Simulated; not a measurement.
**AlAs: response to strain**

The reference is AlAs in the zinc blende structure (space group F-43m, No. 216; a = 5.674 Å).

Strains are applied to the cell and any free atomic positions relax.

Method: PBEsol, scalar-relativistic without spin-orbit coupling, earlier PAW set.

```tsv
isotropic strain (%)	band gap (eV)
-5.69	1.00
-3.88	1.12
-2.97	?
0	1.34
1.4	1.41
```

Task: Fit E_g = E₀ + Dε (ε in %) to the rows shown and predict the withheld row.

Result: Least squares on the printed values gives E₀ = 1.34 eV, D = 57.7 meV per % of strain (largest residual 0.01 eV); this predicts 1.16 eV, and the run gives 1.18 eV, 0.02 higher.

No phonon test of stability was made.
